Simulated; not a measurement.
## Response to strain in ZnCu2SnS4

The parent structure is ZnCu₂SnS₄ (space group I-4, No. 82).

```cif
data_Cu2S4SnZn
_chemical_formula_sum 'Cu2 Zn1 Sn1 S4'
_space_group_name_H-M_alt 'P 1'
_space_group_IT_number 1
_cell_length_a 6.69662
_cell_length_b 6.69662
_cell_length_c 6.69662
_cell_angle_alpha 131.806
_cell_angle_beta 131.806
_cell_angle_gamma 70.536
loop_
_space_group_symop_operation_xyz
  'x, y, z'
loop_
_atom_site_label
_atom_site_type_symbol
_atom_site_fract_x
_atom_site_fract_y
_atom_site_fract_z
_atom_site_occupancy
Cu1 Cu 0.00000 0.00000 0.00000 1
Cu2 Cu 0.75000 0.25000 0.50000 1
Zn1 Zn 0.25000 0.75000 0.50000 1
Sn1 Sn 0.50000 0.50000 0.00000 1
S1 S 0.37106 0.89568 0.00795 1
S2 S 0.10432 0.11226 0.47538 1
S3 S 0.88774 0.36311 0.99205 1
S4 S 0.63689 0.62894 0.52462 1
```

Strains are applied to the cell and any free atomic positions relax.

Method: PBE, PAW, cutoff 420 eV, no SOC.

Notes on the quantities. energy relative to the base: free energy F; pressure: mean of the normal stresses, compression positive.

| variant | energy relative to the base | shortest interatomic distance | pressure |
|---|---|---|---|
| base | 0 meV/atom | 2.317 Å | 0.0 GPa |
| isotropic strain +0.75 % | +2.1 meV/atom | 2.336 Å | -1.4 GPa |
| isotropic strain +1.50 % | +8.3 meV/atom | 2.354 Å | -2.7 GPa |
| isotropic strain +2.25 % | +18 meV/atom | 2.374 Å | -3.9 GPa |
| isotropic strain +3.00 % | +31 meV/atom | 2.393 Å | -4.9 GPa |

Whether these cells are dynamically stable was not tested. All final runs are without spin polarisation.
